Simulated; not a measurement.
Si: response to strain

Consider Si in the diamond structure (space group Fd-3m, No. 227; a = 5.444 Å). Axes: x, y, z lie along the cube axes.

Strains are applied to the cell and any free atomic positions relax.

All numbers come from r2SCAN (plane waves to 500 eV, PAW, no SOC).

Candidates:
(a) uniaxial strain ε_zz = +2.50 %
(b) uniaxial strain ε_zz = +2.00 %
(c) uniaxial strain ε_zz = +3.00 %
(d) uniaxial strain ε_zz = +0.50 %

Notes on the quantities. energy relative to the base: free energy F.

Question: By roughly how many meV/atom does each strain raise the energy relative to the base, with the other cell strains held at zero? List them highest first.

Answer: (c) uniaxial strain ε_zz = +3.00 % (+9.3 meV/atom), (a) uniaxial strain ε_zz = +2.50 % (+6.5 meV/atom), (b) uniaxial strain ε_zz = +2.00 % (+4.2 meV/atom), (d) uniaxial strain ε_zz = +0.50 % (+0.3 meV/atom)

Stability against distortions was not tested.

The program is a code for electronic structure.
